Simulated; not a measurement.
Base system: a 12-atom supercell of Ir in the fcc (Cu type) structure (space group Fm-3m, No. 225) at its relaxed geometry.

```xyz
12
Lattice="0.0000 3.8708 3.8708 3.8708 -3.8708 3.8708 3.8708 3.8708 0.0000" Properties=species:S:1:pos:R:3 pbc="T T T"
Ir     0.0000     0.0000     0.0000
Ir     1.9354     1.9354     0.0000
Ir     1.9354     0.0000     1.9354
Ir     3.8708     1.9354     1.9354
Ir     3.8708     0.0000     3.8708
Ir     5.8063     1.9354     3.8708
Ir     0.0000     1.9354     1.9354
Ir     1.9354     3.8708     1.9354
Ir     1.9354     1.9354     3.8708
Ir     3.8708     3.8708     3.8708
Ir     3.8708     1.9354     5.8063
Ir     5.8063     3.8708     5.8063
```

Method: PBE, spin-orbit coupling left out.

For the base:

| Property | Result |
|---|---|
| Pressure | 0.0 GPa |
| Mean distance from the defect site to its nearest host atoms | 2.74 Å |

The change: a neutral Ir vacancy, atoms relaxed at fixed cell, starting from a slightly rattled geometry.

**Question.** What happens to the pressure and mean distance from the defect site to its nearest host atoms?

**Answer.** The pressure goes from zero to -9.2 GPa; the mean distance from the defect site to its nearest host atoms shrinks by 0.02 Å to 2.72 Å.

In so small a cell the defect repeats every few ångströms: this is an ordered compound, not a dilute defect. The final runs are not spin-polarised. The defect cell is not spin-polarised.
